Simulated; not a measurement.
## AlN, response to strain

The parent structure is AlN in the zinc blende structure (space group F-43m, No. 216).

```yaml
crystal:
  lattice:
    - [0.00000, 2.20159, 2.20159]
    - [2.20159, 0.00000, 2.20159]
    - [2.20159, 2.20159, 0.00000]
  atoms:
    - { symbol: Al, position: [0.00000, 0.00000, 0.00000] }
    - { symbol: N, position: [0.25000, 0.25000, 0.25000] }
```

Cartesian axes are those of the cell as printed.

Strains are applied to the cell and any free atomic positions relax.

Level of theory: DFT with PBE, PAW potentials and a 420 eV plane-wave cutoff, no spin-orbit coupling.

Notes on the quantities. energy relative to the base: free energy F.

```json
[
 {"uniaxial strain ε_zz (%)": "0", "energy relative to the base (meV/atom)": "0.0"},
 {"uniaxial strain ε_zz (%)": "0.5", "energy relative to the base (meV/atom)": "0.2"},
 {"uniaxial strain ε_zz (%)": "1", "energy relative to the base (meV/atom)": "0.9"},
 {"uniaxial strain ε_zz (%)": "1.5", "energy relative to the base (meV/atom)": "2.1"},
 {"uniaxial strain ε_zz (%)": "2", "energy relative to the base (meV/atom)": "?"},
 {"uniaxial strain ε_zz (%)": "2.5", "energy relative to the base (meV/atom)": "5.8"},
 {"uniaxial strain ε_zz (%)": "3", "energy relative to the base (meV/atom)": "8.3"}
]
```

Problem. Fit ΔE = Aε² + Bε³ (ε in %) to the rows shown and predict the withheld row.

Solution. Least squares on the printed values gives A = 0.935 and B = -0.0040 meV/atom (largest residual 0.0 meV/atom); this predicts 3.7 meV/atom, and the run gives 3.7 meV/atom, in agreement.

Stability against distortions was not tested. This is not the structure that AlN has at room temperature and ambient pressure.
